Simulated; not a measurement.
## How the smallest direct gap on the k points sampled of CsPbBr3 (the non-perovskite NH4CdCl3-type form with chains of edge-sharing PbBr6 octahedra, not the perovskite of the same space group; Pnma, No. 62, 20 atoms in the cell; start mp-567681) moves with the method

No measured value is used here.

```
level (code)           value (eV)  cell (Å³/atom)
---------------------  ----------  --------------
LDA                 2.74           34.19
PBEsol              2.87           36.70
r²SCAN               ___           38.47
r²SCAN+rVV10        3.35           36.86
```

### Question
What belongs in the gaps?

### Answer

- r²SCAN, value (eV): 3.41

At these levels the smallest gap is indirect and lower: LDA 2.64, PBEsol 2.76, r²SCAN 3.29, r²SCAN+rVV10 3.25 eV. Computed values are for a static lattice. Spin–orbit coupling is included only where a level's name says +SOC; with heavier elements it mostly lowers gaps and can invert bands.  Each level is taken at its own relaxed cell. Cutoffs differ between the levels. The program's density-functional and Hartree–Fock values are scalar-relativistic unless marked +SOC, with PAW data made under PBE.

A start named mp-… is a Materials Project structure, which need not be a measured phase.
